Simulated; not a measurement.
# BeSe: element substitutions

The parent structure is BeSe in the zinc blende structure (space group F-43m, No. 216; a = 5.1289 Å).

Each row replaces one element on all its sites; cell and atoms are relaxed.

All numbers come from PBEsol (PAW; 420 eV plane waves; no spin-orbit coupling).

Notes on the quantities. hole mass: degenerate bands, along [100].

```tsv
variant	electron mass	hole mass	lattice parameter a
base	0.84 mₑ along k, 0.26 mₑ across (at X)	0.23, 0.46, 0.46 mₑ (at Γ)	5.129 Å
Be → Mg	0.18 mₑ (at Γ)	0.22, 1.2, 1.2 mₑ (at Γ)	?
Se → Te	?	0.20, 0.33, 0.33 mₑ (at Γ)	5.604 Å
Se → S	0.80 mₑ along k, 0.28 mₑ across (at X)	0.33, 0.55, 0.55 mₑ (at Γ)	4.838 Å
```

Task: What belongs in the blanks?

Result: 
- Be → Mg, lattice parameter a: 5.937 Å
- Se → Te, electron mass: 1.4 mₑ along k, 0.25 mₑ across (at X)

Spin-orbit coupling, missing from the scalar runs, can matter with Te. The levels and masses belong to the bands next to the band gap. Masses are band curvatures over ±0.01 Å⁻¹ around the edge. Along k means along the line from Γ to the band edge. No phonon test of stability was made. For MgSe in this form, whether it has been made was not checked. This is not the structure that MgSe has at room temperature and ambient pressure.
